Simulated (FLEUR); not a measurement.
**How far to go with the k-point mesh: BN (R3m, 2 atoms in the cell)**

```yaml
crystal:
  lattice:
    - [0.00000, 1.79846, 1.79846]
    - [1.79846, 0.00000, 1.79846]
    - [1.79846, 1.79846, 0.00000]
  atoms:
    - { symbol: B, position: [0.00803, 0.00803, 0.00803] }
    - { symbol: N, position: [0.25000, 0.25000, 0.25000] }
```

Method: PBE, all-electron FLAPW (FLEUR), scalar-relativistic valence.

Base settings: Kmax = 4.5 1/bohr; GmaxXC = 13.5 1/bohr; xcFunctional = pbe; jspins = 1; l_soc = F; mode = hist; fermiSmearingEnergy = 0.00073499 Htr; mesh (inpgen div1-3) = 8 8 8; inpgen gamma flag = true; Gmax = 13.5 1/bohr.

Moved along: kpt_gamma.

Only quantities that move along the ladder and can be compared are tabulated.

Core times come from one kind of shared machine, to one figure; runs under 30 s give none.

The starting cell has typed, rounded lattice constants, without a prior relaxation at this level. Its lattice was rescaled by up to half a per cent. One atom was moved a little off its site on purpose. Values depend on the basis (sphere radii, cutoffs, local orbitals), which need not be converged. A gap is left out here, as mesh or smearing make it unsure.

```csv
kpt_div,free energy less the last step's (meV/atom),core time / last (rough)
3 3 3,191.37,–
4 4 4,34.31,–
5 5 5,7.49,–
6 6 6,0.23,–
7 7 7,1.00,–
8 8 8,-2.19,–
9 9 9,1.47,–
10 10 10,0.91,0.09
11 11 11,-0.52,–
12 12 12,-0.20,0.10
13 13 13,-0.54,0.1
15 15 15,-0.36,0.1
16 16 16,0.57,0.2
18 18 18,0.26,0.3
20 20 20,0.04,0.3
22 22 22,-0.05,0.5
25 25 25,-0.06,0.8
31 31 31,0.00,1
```

Coarsest kpt_div that holds the free energy within 5 meV/atom of the last step, with all finer ones: 6 6 6; the step before is off by 7.5 meV/atom.
